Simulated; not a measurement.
Time series of an NVE run of composition Si15B, cell Si60B4, first heated far above this temperature, then brought to it, at a temperature that wasn't checked against the liquidus, so perhaps supercooled [in the run: it was liquid; density 2.48 g/cm³]. These are PBE (plane waves, PAW) values and carry that method's errors. Free energies are counted from the first row's. On the run's last frame a denser k-mesh moved the forces by 0.108 eV/Å rms, the static pressure by 0.21 GPa and the free energy by 7 meV/atom, which is about how far such values are converged.

```csv
t (fs),F − F0 (eV),E_kin (eV),P (GPa)
0.0,0.000,14.685,-0.33
189.0,-0.332,15.019,-0.99
378.0,-0.633,15.318,-0.18
567.0,-0.636,15.318,-1.03
756.0,0.182,14.501,0.66
945.0,0.518,14.169,-0.79
1134.0,-2.419,17.100,-0.41
1323.0,-0.182,14.869,-1.88
1512.0,0.705,13.979,-0.90
1701.0,1.197,13.491,-0.34
1890.0,1.181,13.507,-0.21
2079.0,0.358,14.326,0.43
2268.0,1.396,13.289,-0.67
2457.0,-0.444,15.124,0.82
2646.0,1.034,13.651,0.48
2835.0,-0.161,14.848,0.57
3024.0,0.428,14.255,1.09
3213.0,-0.437,15.119,2.53
3402.0,2.022,12.660,-0.14
3591.0,0.622,14.062,-0.51
3780.0,0.271,14.411,0.09
3969.0,2.741,11.946,0.38
4158.0,1.343,13.338,0.99
4347.0,-0.702,15.383,-0.27
4536.0,0.236,14.454,0.80
4725.0,0.275,14.408,-1.11
4914.0,-0.249,14.932,0.31
5103.0,0.511,14.175,-0.70
5292.0,0.437,14.249,-0.21
5481.0,1.213,13.469,1.84
5670.0,-0.110,14.795,0.17
5859.0,-0.565,15.250,-1.52
6048.0,0.012,14.671,0.79
6237.0,-0.092,14.778,0.62
6426.0,1.046,13.636,-1.44
```

Question: Estimate the mean temperature and pressure of the run and judge its energy conservation.

Answer: With 3N − 3 = 189 degrees of freedom, T = 2⟨E_kin⟩/((3N − 3)k_B) = 1782 ± 12 K over all steps; mean pressure 0.02 ± 0.13 GPa; F + E_kin drifts by 0.00 meV/atom per ps, negligible against the kinetic energy of 230 meV/atom.
